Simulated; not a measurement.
Base system: ZnInGaO4 (space group R3m, No. 160; a = 3.315 Å, c = 25.754 Å (hexagonal axes)), an ordered model with Ga and Zn in separate layers; in the real crystal they share their sites at random.

Level of theory: PBEsol (plane waves to 420 eV, PAW, spin-orbit coupling left out), earlier PAW set.

One change was made to it. Results:

```json
[
 {"quantity": "valence-band top at Γ (three highest levels, from the VBM)", "base": "0.00, 0.00, -0.57 eV", "after": "0.00, 0.00, -0.61 eV"},
 {"quantity": "lattice parameter a", "base": "331.5 pm", "after": "328.8 pm"}
]
```

### Question
Which change produced these results?
(A) pressure 4.5 GPa
(B) pressure 22.5 GPa
(C) pressure 0.9 GPa

### Answer
A, pressure 4.5 GPa. For comparison, the valence-band top at Γ in the other runs: pressure 0.9 GPa gives 0.00, 0.00, -0.58 eV; pressure 22.5 GPa gives 0.00, 0.00, -0.77 eV.

The levels and masses belong to the bands next to the band gap. Load acts through the strain it causes; cell and atoms are relaxed under it. No phonon test of stability was made. No other phases were tried under pressure.

The program is a quantum-chemistry and plane-wave code.
